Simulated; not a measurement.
**A short convergence ladder for BAs (R3m, 2 atoms in the cell)**

```
CELL_PARAMETERS angstrom
      0.00000     2.38283     2.38283
      2.38283     0.00000     2.38283
      2.38283     2.38283     0.00000
ATOMIC_POSITIONS crystal
  B  0.00606 0.00606 0.00606
  As 0.25000 0.25000 0.25000
```

Base method: PBE (plane waves, PAW).

Base settings: basis.ecutwfc = 420 eV; kpoints.mp_grid.grid = 9 9 9; hamiltonian.xc = pbe; hamiltonian.pseudopotentials = {kind: paw} (the program's default PAW files); scf.occupations.method = fermi_dirac; scf.occupations.width = 0.02 eV.

**The width of Fermi-Dirac smearing**

The mesh stays at the base's, so the ladder's end is converged at best in this setting alone.

Only quantities that move along the ladder and can be compared are tabulated.

| scf.occupations.width | free energy less the last step's (meV/atom) | pressure (GPa) | largest difference of a force vector from the last step's (eV/Å) |
|---|---|---|---|
| 1 eV | -210.78 | 7.21 | 0.217 |
| 0.5 eV | -17.90 | 4.13 | 0.069 |
| 0.2 eV | -0.39 | 3.97 | 0.007 |
| 0.1 eV | 0.00 | 3.98 | 0.000 |

Widest scf.occupations.width that holds the forces within 0.02 eV/Å of the last step, with all finer ones: 0.2 eV; the step before is off by 0.069 eV/Å.

Widest scf.occupations.width that holds the free energy within 2 meV/atom of the last step, with all finer ones: 0.2 eV; the step before is off by 18 meV/atom.

Widest scf.occupations.width that holds the pressure within 0.1 GPa of the last step, with all finer ones: 0.2 eV; the step before is off by 0.15 GPa.

On the base run: the starting cell has typed, rounded lattice constants, without a prior relaxation at this level. Its lattice was rescaled by up to half a per cent. One atom was moved a little off its site on purpose. In the base run, with a pressure of about 4 GPa the cell is away from its equilibrium volume at this level. The program's pressure includes its estimate of the finite-basis (Pulay) stress.

Keys are those of the program.
